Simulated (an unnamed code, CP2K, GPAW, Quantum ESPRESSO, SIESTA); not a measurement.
# One structure in several programs: Ga2HgTe4 (I-4, 7 atoms in the cell)

Self-consistent single point.

```
Ga2HgTe4
1.0
   -3.10161     3.10161     5.95895
    3.10161    -3.10161     5.95895
    3.10161     3.10161    -5.95895
Ga Hg Te
2 1 4
Direct
  0.50000   0.50000   0.00000
  0.25000   0.75000   0.50000
  0.00000   0.00000   0.00000
  0.60794   0.13692   0.02048
  0.86308   0.88356   0.47102
  0.11644   0.58746   0.97952
  0.41254   0.39206   0.52898
```

Shared settings, as the unnamed code writes them: kpoints.mp_grid.grid = 3 3 3; scf.occupations.method = fermi_dirac; scf.occupations.width = 0.01 eV. Potentials and cutoffs stand in the table.

```json
[
 {"code": "Quantum ESPRESSO", "model": "LDA (PZ), GBRV 1.5 ultrasoft (LDA) pseudopotentials", "pressure (GPa)": "-2.23", "largest force (eV/Å)": "0.051", "gap on the mesh (eV)": "0.576", "cutoff": "50 Ry"},
 {"code": "SIESTA", "model": "LDA PW92, numerical atomic orbitals DZP, PseudoDojo LDA standard norm-conserving potentials (rewritten from UPF to PSML)", "pressure (GPa)": "-1.79", "largest force (eV/Å)": "0.312", "gap on the mesh (eV)": "0.648", "cutoff": "grid 350 Ry"},
 {"code": "GPAW", "model": "LDA (Perdew-Wang 92), GPAW PAW datasets LDA (gpaw-data 1.0.1)", "pressure (GPa)": "-2.42", "largest force (eV/Å)": "0.084", "gap on the mesh (eV)": "0.627", "cutoff": "600 eV"},
 {"code": "unnamed code", "model": "LDA (PW92), PAW files made with PBE", "pressure (GPa)": "-2.38", "largest force (eV/Å)": "0.081", "gap on the mesh (eV)": "0.590", "cutoff": "default"},
 {"code": "CP2K", "model": "LDA (Pade form), GPW, DZVP-MOLOPT-SR-GTH basis, GTH-PADE potentials (GTH_POTENTIALS)", "pressure (GPa)": "-1.75", "largest force (eV/Å)": "0.051", "gap on the mesh (eV)": "0.696", "cutoff": "grid 600 Ry"}
]
```

Gaps are read on the mesh.

On the unnamed code's run: spin-orbit coupling is off.

The spread over the programs that give each value: pressure within 0.67 GPa; largest force within 0.261 eV/Å; gap on the mesh within 0.120 eV.

SIESTA and CP2K use small atom-centred bases, whose incompleteness enters pressures, forces and empty levels differently from a plane-wave cutoff. The unnamed code's pressure is given at a fixed set of plane waves, as the other plane-wave codes print theirs; with its correction for the finite basis it is -2.34 GPa. The same LDA comes in different parametrisations, which differ slightly. In the force vectors, SIESTA (by 0.315) lies more than 0.08 eV/Å from the median of the plane-wave programs.

The starting cell comes from a database of computed structures (which also holds hypothetical and non-ambient phases and stackings), without a prior relaxation at this level.

Keys are those of the unnamed code.
